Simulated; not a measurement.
Partial pair distribution functions of a relaxed model of amorphous indium oxide (In24O35), broadened by 0.06 Å; density 6.73 g/cm³. All values below come from PBE, scalar-relativistic without spin-orbit coupling (plane waves to 420 eV, PAW). The usual formal charges leave 2 electrons over, so the level spacing at the Fermi energy parts defect or band states and needn't be the band gap.

The cell was made by melting and quenching with the CHGNet potential and then relaxed with DFT. O atoms were pushed apart under 1.9 Å during the dynamics, to hinder bonds among them. The hot cell started wider than the set density and was brought back towards it in steps. It is the lowest in DFT energy of 2 quenches. It is a model cell: composition and starting density were chosen by hand, and all elements were melted together. No dispersion term was used. A short ab initio anneal came between quench and relaxation. Its density started from a set value of 6.41 and ended at 6.73 g/cm³. The simulated quench (nominally 88 K/ps over its main leg) is rapid and tends to freeze in more defects than a deposited or slowly cooled glass has. A cell of this size samples the disorder only roughly. The volume was free in the relaxation, at fixed shape. Stress components on the final sampling reach 2.3 GPa. On a 2×2×2 Γ-centred mesh force components of up to 0.15 eV/Å stay, since the relaxation ran on the zone centre alone.

```json
[
 {"r (Å)": "1.90", "g In-O": "0.02", "g In-In": "0.00", "g O-O": "0.00"},
 {"r (Å)": "2.00", "g In-O": "0.86", "g In-In": "0.00", "g O-O": "0.00"},
 {"r (Å)": "2.10", "g In-O": "5.40", "g In-In": "0.00", "g O-O": "0.00"},
 {"r (Å)": "2.20", "g In-O": "7.90", "g In-In": "0.00", "g O-O": "0.00"},
 {"r (Å)": "2.30", "g In-O": "4.17", "g In-In": "0.00", "g O-O": "0.00"},
 {"r (Å)": "2.40", "g In-O": "1.50", "g In-In": "0.00", "g O-O": "0.00"},
 {"r (Å)": "2.50", "g In-O": "0.71", "g In-In": "0.00", "g O-O": "0.01"},
 {"r (Å)": "2.60", "g In-O": "0.27", "g In-In": "0.00", "g O-O": "0.21"},
 {"r (Å)": "2.70", "g In-O": "0.23", "g In-In": "0.00", "g O-O": "1.22"},
 {"r (Å)": "2.80", "g In-O": "0.17", "g In-In": "0.00", "g O-O": "2.13"},
 {"r (Å)": "2.90", "g In-O": "0.31", "g In-In": "0.01", "g O-O": "1.99"},
 {"r (Å)": "3.00", "g In-O": "0.13", "g In-In": "0.25", "g O-O": "2.71"},
 {"r (Å)": "3.10", "g In-O": "0.09", "g In-In": "1.08", "g O-O": "2.65"},
 {"r (Å)": "3.20", "g In-O": "0.12", "g In-In": "2.15", "g O-O": "2.22"},
 {"r (Å)": "3.30", "g In-O": "0.24", "g In-In": "2.99", "g O-O": "2.02"},
 {"r (Å)": "3.40", "g In-O": "0.36", "g In-In": "2.52", "g O-O": "1.57"},
 {"r (Å)": "3.50", "g In-O": "0.38", "g In-In": "2.19", "g O-O": "1.19"},
 {"r (Å)": "3.60", "g In-O": "0.67", "g In-In": "2.17", "g O-O": "1.23"},
 {"r (Å)": "3.70", "g In-O": "0.74", "g In-In": "2.33", "g O-O": "0.75"},
 {"r (Å)": "3.80", "g In-O": "0.99", "g In-In": "2.46", "g O-O": "0.64"},
 {"r (Å)": "3.90", "g In-O": "1.28", "g In-In": "1.86", "g O-O": "0.71"},
 {"r (Å)": "4.00", "g In-O": "1.03", "g In-In": "1.32", "g O-O": "0.58"},
 {"r (Å)": "4.10", "g In-O": "1.02", "g In-In": "1.26", "g O-O": "0.67"},
 {"r (Å)": "4.20", "g In-O": "1.30", "g In-In": "1.15", "g O-O": "0.74"},
 {"r (Å)": "4.30", "g In-O": "1.40", "g In-In": "1.16", "g O-O": "0.83"},
 {"r (Å)": "4.40", "g In-O": "1.41", "g In-In": "0.19", "g O-O": "0.78"},
 {"r (Å)": "4.50", "g In-O": "1.23", "g In-In": "0.22", "g O-O": "0.74"},
 {"r (Å)": "4.60", "g In-O": "1.08", "g In-In": "0.58", "g O-O": "0.67"},
 {"r (Å)": "4.70", "g In-O": "1.15", "g In-In": "0.29", "g O-O": "0.54"}
]
```

Within 2.72 Å each In has 5.58 O neighbours on average.
